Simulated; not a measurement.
Start from KCl in the rock salt structure (space group Fm-3m, No. 225; a = 6.243 Å). Axes: x, y, z lie along the cube axes.

Computed with an electronic-structure code, PBEsol, PAW, cutoff 420 eV, no spin-orbit coupling.

It is then changed as follows: an isotropic linear strain of −2.00 %; the atoms relax in the strained cell.

**Question.** Predict the stress tensor and what it implies for the stiffness.

**Answer.** Stress of the strained cell less that of the base (GPa, compression positive):
```
   1.30    0.00    0.00
   0.00    1.30    0.00
   0.00    0.00    1.30
```

Then B = −ΔP/(ΔV/V₀) with ΔV/V₀ = -0.0588 gives secant stiffness values (nonlinear terms included at this strain): B ≈ 22 GPa.

As a check, the harmonic strain energy −½ V₀ Δσ:ε is 7.4 meV/atom; the computed energy rise is 6.9 meV/atom.

Whether these cells are dynamically stable was not tested.
